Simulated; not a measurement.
OH on the 1x1 (0001) surface of hexagonal WC (cut with top plane W), one in a 2x2 cell: adsorption energies (eV for each) against H2O(g) − ½ H2(g) (plane waves, PAW). Structures relaxed with PBE; the other functionals are single points on them, with slab and gas at the same level. No dispersion, zero-point or thermal terms. Rows are starts at which the adsorbate stayed; left out, since it moved away, changed or didn't bind there, or the run didn't converge: bridge W-W (span 2.9 Å).

Slab: 30 atoms, 8.4 Å thick at the start under the adsorbate (thin: gaps and levels are the slab's own); k 6x6x1, smearing 0.1 eV, dipole-corrected; 12 atoms held, the rest relaxed; each run with such symmetry as its start has; spin where the adsorbate may keep a moment, no spin-orbit, no U, no dispersion correction.

```json
[
 {"site": "top W", "PBE": "-0.22", "RPBE": "-0.08", "r2SCAN": "-0.25"},
 {"site": "over C at depth 1.4 Å", "PBE": "-1.23", "RPBE": "-0.94", "r2SCAN": "-1.60"},
 {"site": "hollow W-W-W", "PBE": "-0.64", "RPBE": "-0.37", "r2SCAN": "-0.77"}
]
```

RPBE moves the energies by 0.23 eV on average against PBE and puts 'over C at depth 1.4 Å' lowest, as PBE does. r2SCAN moves the energies by -0.18 eV on average against PBE and puts 'over C at depth 1.4 Å' lowest, as PBE does.

The program is an electronic-structure code.
